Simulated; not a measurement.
A calculation on LiAlO2 (R-3m, No. 166; start mp-8001; the layered α phase) returned lattice constant a 2.792 Å, lattice parameter c 14.166 Å, equilibrium volume per atom 7.97 Å³/atom.

Task: Which level of theory produced these numbers?
(A) PBE-D4
(B) PBE
(C) HSE06
(D) LDA

Result: C, HSE06

The others give: PBE 2.826 Å, 14.351 Å, 8.27 Å³/atom; LDA 2.772 Å, 13.944 Å, 7.73 Å³/atom; PBE-D4 2.807 Å, 14.160 Å, 8.05 Å³/atom.

Unless a cell is named, each level is at its own relaxed cell (HSE06 7.97, LDA 7.73, PBE 8.27, PBE-D4 8.05 Å³/atom).

Caveats: the relaxation could not lower the start's symmetry, so the cell can be a saddle point above a distorted one (PBE, LDA, PBE-D4, HSE06). The program's density-functional and Hartree–Fock values are scalar-relativistic unless marked +SOC, with PAW data made under PBE.
